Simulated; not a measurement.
Take Li$_{2}$Se in the anti-fluorite structure (space group Fm-3m, No. 225; a = 5.945 Å) as the base. Axes: x, y, z lie along the cube axes.

Calculations: unnamed code, PBEsol, PAW, cutoff 420 eV, spin-orbit coupling left out.

Perturbation: an isotropic linear strain of −0.50 %, atoms relaxed at fixed cell.

Task: Predict the stress tensor and what it implies for the stiffness.

Result: Stress of the strained cell less that of the base (GPa, compression positive):
```
   0.54    0.00    0.00
   0.00    0.54    0.00
   0.00    0.00    0.54
```

Then B = −ΔP/(ΔV/V₀) with ΔV/V₀ = -0.0149 gives secant stiffness values (nonlinear terms included at this strain): B ≈ 36 GPa.

No phonon test of stability was made.
